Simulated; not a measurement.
NiAs-type NiAs, treated with revPBE (plane waves, PAW).

Settings: plane-wave cutoff 520 eV, 18×18×12 k mesh (along the axes of the cell as run), Fermi–Dirac smearing 0.05 eV, no spin polarisation, scalar-relativistic PAW data made under PBE.

Cell (relaxed at this level):

```
CELL_PARAMETERS angstrom
      1.83428    -3.17706     0.00000
      1.83428     3.17706     0.00000
      0.00000     0.00000     5.07307
ATOMIC_POSITIONS crystal
  Ni 0.00000 0.00000 0.50000
  Ni 0.00000 0.00000 0.00000
  As 0.33333 0.66667 0.25000
  As 0.66667 0.33333 0.75000
```

### Question
Estimate the bulk modulus and pressure derivative B′ of the bulk modulus that the calculation returns.

### Answer

- bulk modulus = 126 GPa
- pressure derivative B′ of the bulk modulus = 4.8

The run finds no gap.

Note: the bulk modulus comes from volumes at which shape and atoms were relaxed.

Static lattice: no zero-point or thermal effects.

It cost roughly 8 core-minutes of CPU time.

The program is an electronic-structure code.
